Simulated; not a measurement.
```yaml
crystal:
  lattice:
    - [14.00000, 0.00000, 0.00000]
    - [0.00000, 14.00000, 0.00000]
    - [0.00000, 0.00000, 2.59142]
  atoms:
    - { symbol: C, position: [0.60029, 0.50107, 0.00000] }
    - { symbol: C, position: [0.55107, 0.58635, 0.00000] }
    - { symbol: C, position: [0.49893, 0.60029, 0.50000] }
    - { symbol: C, position: [0.41365, 0.55107, 0.50000] }
    - { symbol: C, position: [0.39971, 0.49893, 0.00000] }
    - { symbol: C, position: [0.44893, 0.41365, 0.00000] }
    - { symbol: C, position: [0.50107, 0.39971, 0.50000] }
    - { symbol: C, position: [0.58635, 0.44893, 0.50000] }
```

Levels: PBE (plane waves to 420 eV, PAW); r2SCAN (plane waves to 500 eV, PAW). Unmarked values and the geometry are of the first. Mesh 1×1×122. No spin polarisation. Isolated but for its images some 11 Å away. A hypothetical model. Symmetry and one short period hold its shape; lower forms weren't sought. Buckling under compression is shut out by symmetry and the short period.

Task: Give the properties of this body.

Result: 
- largest distance between nuclei across the axis: 2.81 Å
- PBE gap: 0.07 eV, indirect, from k = 0.146 × 2π/c to the zone edge
- valence and conduction edges under the vacuum level (PBE): 4.55 and 4.48 eV
- r2SCAN gap at this geometry: 0.10 eV
- axial stiffness dF/dε (PBE, mean slope between −1.5 and +1.5 % strain, atoms relaxed): 150 nN. The response is far from linear: the force is −1.6 nN at −1.5 %, where the gap has closed, and +2.9 nN at +1.5 %
